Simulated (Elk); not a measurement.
Input and output of a self-consistent single point for CdGa2Te4 (I-4, 7 atoms in the cell) (Elk).

Level of theory: Elk with LDA (PW92), all-electron FP-LAPW, Elk's shipped species files, default APW+lo basis.

The change in words: lattice scaled by 0.98. Reference geometry:
```yaml
crystal:
  lattice:
    - [-3.05920, 3.05920, 5.85941]
    - [3.05920, -3.05920, 5.85941]
    - [3.05920, 3.05920, -5.85941]
  atoms:
    - { symbol: Cd, position: [0.00000, 0.00000, 0.00000] }
    - { symbol: Ga, position: [0.25000, 0.75000, 0.50000] }
    - { symbol: Ga, position: [0.50000, 0.50000, 0.00000] }
    - { symbol: Te, position: [0.11797, 0.58953, 0.98194] }
    - { symbol: Te, position: [0.41047, 0.39241, 0.52844] }
    - { symbol: Te, position: [0.60759, 0.13603, 0.01806] }
    - { symbol: Te, position: [0.86397, 0.88203, 0.47156] }
```

Reference input (self-consistent single point, DFT, LDA (PW92), all-electron FP-LAPW, Elk's shipped species files, default APW+lo basis): xctype = 3; rgkmax = 7; stype = 0; swidth = 0.0001 Ha; ngridk = 3 3 3; rmtscf = 0.92. This run's input differs from it in these lines:

```diff
@@ -19,5 +19,5 @@
 avec
-   -5.7810426016    5.7810426016   11.0726801519
-    5.7810426016   -5.7810426016   11.0726801519
-    5.7810426016    5.7810426016  -11.0726801519
+   -5.6654215983    5.6654215983   10.8512269268
+    5.6654215983   -5.6654215983   10.8512269268
+    5.6654215983    5.6654215983  -10.8512269268
```

Log, with long lists cut:

```
│ Self-consistent loop started │
│ Loop number : 1 │
 total energy                :     -36656.6768864
│ Loop number : 2 │
 total energy                :     -36656.6988550
RMS change in Kohn-Sham potential (target) :   0.8227727149E-01 (  0.1000000000E-05)
Absolute change in total energy (target)   :   0.2196863132E-01 (  0.1000000000E-03)
│ Loop number : 3 │
 total energy                :     -36656.3132982
RMS change in Kohn-Sham potential (target) :   0.7902141583E-01 (  0.1000000000E-05)
Absolute change in total energy (target)   :   0.3800646746     (  0.1000000000E-03)
│ Loop number : 4 │
   [... lines left out ...]
Absolute change in total energy (target)   :   0.1316370573E-02 (  0.1000000000E-03)
│ Loop number : 14 │
 total energy                :     -36638.8719511
RMS change in Kohn-Sham potential (target) :   0.2685417289E-06 (  0.1000000000E-05)
Absolute change in total energy (target)   :   0.2468676030E-03 (  0.1000000000E-03)
│ Loop number : 15 │
 total energy                :     -36638.8719410
RMS change in Kohn-Sham potential (target) :   0.9713450906E-07 (  0.1000000000E-05)
Absolute change in total energy (target)   :   0.7177460793E-04 (  0.1000000000E-03)
Convergence targets achieved

│ Loop number : 16 │

Energies :
 Fermi                       :     0.164760002866
 total energy                :     -36638.8719713

Density of states at Fermi energy :   0.8770258881E-05
 (states/Hartree/unit cell)

Estimated indirect band gap :   0.4867900440E-01
 from k-point      1 to k-point      1
Estimated direct band gap   :   0.4867900440E-01
 at k-point      1

Charges :
 core                        :    210.0000000
 valence                     :    108.0000000
 interstitial                :    15.43329085
 muffin-tins (core leakage)
  species :    1 (Cd)
   atom    1                 :    46.25256670     (  0.7499401787E-03)
  species :    2 (Ga)
   atom    1                 :    29.32777166     (  0.2124056051E-02)
   atom    2                 :    29.33726492     (  0.2126108262E-02)
   [... lines left out ...]
   atom    2                 :    49.41227647     (  0.1311486473E-02)
   atom    3                 :    49.41227647     (  0.1311486473E-02)
   atom    4                 :    49.41227647     (  0.1311486473E-02)
 total in muffin-tins        :    302.5667091
 total calculated charge     :    317.9759281
 total charge                :    318.0000000
 error                       :   0.2407185271E-01

│ Self-consistent loop stopped │
```

The run converged in 16 iterations. The count includes the last loop, which Elk runs after its targets are met. Against the reference run the total energy goes up by 13.5 meV/atom and the gap on the mesh goes from 1.110 to 1.325 eV.

The starting cell comes from a database of computed structures (which also holds hypothetical and non-ambient phases and stackings), without a prior relaxation at this level. Its lattice was rescaled by a random factor within 2.5 % of one. For this run, on top of that: lattice scaled by 0.98. Spin-orbit coupling is off. Values depend on the basis (sphere radii, cutoffs, local orbitals), which need not be converged. The energy change is small enough for the basis error to alter its size and even its sign, so it doesn't show which cell is nearer to equilibrium.
